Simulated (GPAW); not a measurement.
Several settings converged on LiI (I4mm, 2 atoms in the cell)

```xyz
2
Lattice="0.0000 3.0250 3.0250 3.0250 0.0000 3.0250 3.0250 3.0250 0.0000" Properties=species:S:1:pos:R:3 pbc="T T T"
Li     0.0000     0.0000     0.0500
I      3.0250     3.0250     3.0250
```

Base method: GPAW with PBE, real-space grid, GPAW PAW datasets PBE (gpaw-data 1.0.1).

Base settings: mode = fd; h = 0.18 Å; xc = PBE; kpts = 3 3 3; mesh shift (steps) = 0 0 0; occupations.name = fermi-dirac; occupations.width = 0.05 eV; nbands = -6; convergence.bands = -4; symmetry.symmorphic = false.

Core times come from one kind of shared machine, to one figure; runs under 30 s give none. They are noisy: in the first table 5 5 5 shows a longer time than the denser 6 6 6.

**The k-point mesh**

The second cell is the first with its lattice scaled by 0.98.

Only quantities that move along the ladder and can be compared are tabulated.

| kpts | free energy less the last step's (meV/atom) | energy of the compressed cell less the first (meV/atom) | largest difference of a force vector from the last step's (eV/Å) | gap on the mesh (eV) | core time / last (rough) |
|---|---|---|---|---|---|
| 2 2 2 | 359.92 | 53.43 | 0.022 | 4.131 | – |
| 3 3 3 | 46.53 | 12.05 | 0.003 | 4.184 | 0.08 |
| 4 4 4 | 7.66 | 4.99 | 0.001 | 4.196 | 0.1 |
| 5 5 5 | 1.44 | 3.51 | 0.000 | 4.198 | 0.2 |
| 6 6 6 | 0.29 | 3.17 | 0.000 | 4.199 | 0.10 |
| 7 7 7 | 0.07 | 3.09 | 0.000 | 4.199 | 0.3 |
| 9 9 9 | 0.01 | 3.07 | 0.000 | 4.191 | 0.5 |
| 10 10 10 | 0.00 | 3.06 | 0.000 | 4.189 | 0.7 |
| 12 12 12 | 0.00 | 3.06 | 0.000 | 4.189 | 1 |

Coarsest kpts that holds the free energy within 5 meV/atom of the last step, with all finer ones: 5 5 5, at about 0.2 of the last step's time; the step before is off by 7.7 meV/atom.

Coarsest kpts that holds the forces within 0.005 eV/Å of the last step, with all finer ones: 3 3 3, at about 0.08 of the last step's time; the step before is off by 0.022 eV/Å.

The energy difference between the two cells stays within 1 meV/atom of the last step's from 5 5 5 on, the total only from 6 6 6 on: much of the error is common to both cells and cancels.

The gap on the mesh rises to 4.199 eV, seems settled at 6 6 6 and 7 7 7, then falls to 4.189 eV on denser meshes: two equal values in a row do not prove convergence.

**Shifted k-point meshes**

In this ladder: kpts_shift = 0.5 0.5 0.5.

Shifted meshes do not hold Γ, so a gap read on them misses any band edge there.

Only quantities that move along the ladder and can be compared are tabulated.

```tsv
kpts	free energy less the last step's (meV/atom)	gap on the mesh (eV)	core time / last (rough)
2 2 2	3.72	5.145	–
3 3 3	0.31	4.670	–
4 4 4	0.01	4.673	0.07
6 6 6	0.00	4.472	0.2
8 8 8	0.00	4.354	0.5
9 9 9	0.00	4.322	1.0
11 11 11	0.00	4.282	1
```

Coarsest kpts that holds the free energy within 1 meV/atom of the last step, with all finer ones: 3 3 3; the step before is off by 3.7 meV/atom.

**The width of Fermi-Dirac smearing**

The mesh stays at the base's, so the ladder's end is converged at best in this setting alone.

Only quantities that move along the ladder and can be compared are tabulated; the gap is left out on so coarse a mesh.

| occupations.width | free energy less the last step's (meV/atom) |
|---|---|
| 1 eV | -199.10 |
| 0.5 eV | -6.55 |
| 0.2 eV | 0.00 |
| 0.1 eV | 0.00 |
| 0.02 eV | 0.00 |

Widest occupations.width that holds the free energy within 5 meV/atom of the last step, with all finer ones: 0.2 eV; the step before is off by 6.5 meV/atom.

On the base run: the starting cell has typed, rounded lattice constants, without a prior relaxation at this level. Its lattice was rescaled by up to half a per cent. One atom was moved a little off its site on purpose. Spin-orbit coupling is off.
